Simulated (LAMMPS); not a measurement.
Surface tension of liquid HgTe over temperature.

All values are model results, not measurements: classical MD, pair style sw, file CdTeZnSeHgS0.sw; code LAMMPS.

```tsv
T (K)	surface tension	excess energy
950	0.08 ± 0.01 N/m	0.20 J/m²
1090	0.08 ± 0.02 N/m	0.23 J/m²
1280	0.06 ± 0.01 N/m	0.25 J/m²
```

Caution: the real compound melts congruently only under the pressure of its own vapour and loses its more volatile element when open. In these runs too, some Hg evaporates into the vacuum beside the film, more of it at higher temperature, and Hg gathers at the surfaces. The film's interior is therefore richer in Te than HgTe, and the values aren't those of a uniform stoichiometric liquid.

Errors shown are sampling errors alone.
